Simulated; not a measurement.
Band-edge transport in semiconductors and insulators: Be2C (Fm-3m) under several functionals (unnamed code without spin-orbit coupling). The PBE cell:

```cif
data_CBe2
_chemical_formula_sum 'Be2 C1'
_space_group_name_H-M_alt 'P 1'
_space_group_IT_number 1
_cell_length_a 3.06064
_cell_length_b 3.06064
_cell_length_c 3.06064
_cell_angle_alpha 60.000
_cell_angle_beta 60.000
_cell_angle_gamma 60.000
loop_
_space_group_symop_operation_xyz
  'x, y, z'
loop_
_atom_site_label
_atom_site_type_symbol
_atom_site_fract_x
_atom_site_fract_y
_atom_site_fract_z
_atom_site_occupancy
Be1 Be 0.75000 0.75000 0.75000 1
Be2 Be 0.25000 0.25000 0.25000 1
C1 C 0.00000 0.00000 0.00000 1
```

```
Functional  cell relaxed with  volume (Å³/atom)  band gap  electron conductivity mass  hole conductivity mass  Seebeck coefficient, n-type 1e19 cm⁻³
----------  -----------------  ----------------  --------  --------------------------  ----------------------  -------------------------------------
PBE                       PBE              6.76   1.17 eV                     0.30 mₑ                 0.43 mₑ                              -253 μV/K
PBEsol                 PBEsol              6.68   1.08 eV                     0.30 mₑ                 0.43 mₑ                              -253 μV/K
```

For the band gap, PBE gives 1.17 eV and PBEsol 1.08 eV: PBE lies 9 % above.

The PBE and PBEsol rows stand on cells whose volumes differ by 1.2 %, so the difference holds the effect of the cell as well as that of the functional.

Masses are for dilute carriers at 300 K, harmonic means over directions unless an axis is named. Seebeck coefficients are for the stated density at 300 K, with one relaxation time for all states and whether or not that doping can be reached. Spin-orbit coupling is left out.

Formula and space group known from diffraction (Crystallography Open Database), not checked to be the room-temperature form: Be2C (Fm-3m).
